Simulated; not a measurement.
Response to strain in ZnS

The reference is ZnS in the wurtzite structure (space group P6_3mc, No. 186; a = 3.7822 Å, c = 6.2077 Å). Axes: x lies along a and z along c of the hexagonal cell.

Strains are applied to the cell and any free atomic positions relax; under biaxial strain the out-of-plane vector relaxes too.

Method: PBEsol, PAW, 420 eV (scalar-relativistic without spin-orbit coupling).

```json
[
 {"case": "base", "ratio −ε⊥/ε∥": "–", "electron mass": "0.16 mₑ along c, 0.18 mₑ across (at Γ)", "width of the top valence band": "2.23 eV", "shortest interatomic distance": "2.319 Å"},
 {"case": "biaxial strain −3.00 %, plane normal [001], relaxed out of plane", "ratio −ε⊥/ε∥": "0.64", "electron mass": "0.14 mₑ out of plane, 0.20 mₑ in plane (at Γ)", "width of the top valence band": "2.51 eV", "shortest interatomic distance": "2.285 Å"},
 {"case": "biaxial strain −2.40 %, plane normal [001], relaxed out of plane", "ratio −ε⊥/ε∥": "0.63", "electron mass": "0.14 mₑ out of plane, 0.20 mₑ in plane (at Γ)", "width of the top valence band": "2.44 eV", "shortest interatomic distance": "2.292 Å"},
 {"case": "biaxial strain −1.80 %, plane normal [001], relaxed out of plane", "ratio −ε⊥/ε∥": "0.63", "electron mass": "0.15 mₑ out of plane, 0.19 mₑ in plane (at Γ)", "width of the top valence band": "2.39 eV", "shortest interatomic distance": "2.298 Å"},
 {"case": "biaxial strain −1.20 %, plane normal [001], relaxed out of plane", "ratio −ε⊥/ε∥": "0.62", "electron mass": "0.15 mₑ out of plane, 0.19 mₑ in plane (at Γ)", "width of the top valence band": "2.34 eV", "shortest interatomic distance": "2.305 Å"},
 {"case": "biaxial strain −0.60 %, plane normal [001], relaxed out of plane", "ratio −ε⊥/ε∥": "–", "electron mass": "0.15 mₑ out of plane, 0.18 mₑ in plane (at Γ)", "width of the top valence band": "2.29 eV", "shortest interatomic distance": "2.312 Å"}
]
```

The levels and masses belong to the bands next to the band gap. Masses are band curvatures over ±0.01 Å⁻¹ around the edge. Whether these cells are dynamically stable was not tested.
